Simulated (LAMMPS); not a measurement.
Melting line of SiC (zinc blende) by solid-liquid coexistence.

Level of theory: classical MD, pair style meam, file SiC.meam; code LAMMPS.

```tsv
P (GPa)	melting point	enthalpy of fusion	solid	liquid
0	3560 ± 71 K	0.77 eV/atom	11.78 Å³/atom	12.72 Å³/atom
2	3540 ± 71 K	0.77 eV/atom	11.60 Å³/atom	12.26 Å³/atom
5	3590 ± 72 K	0.77 eV/atom	11.38 Å³/atom	11.78 Å³/atom
```

Caution: at ambient pressure real SiC sublimes or decomposes before or as it melts, so this liquid is the model's.

Caution: the error of the potential's melting point is set to 2 % at least, a picked allowance for cell size and run length.

Compare the slope of the melting line with the Clausius-Clapeyron value from the lowest pressure. T ΔV/ΔH = 3556 K × 0.94 Å³ / 0.769 eV = 27 K/GPa (1 eV/Å³ = 160.2 GPa); the first two rows give -9.4 K/GPa, within the errors of the melting points.
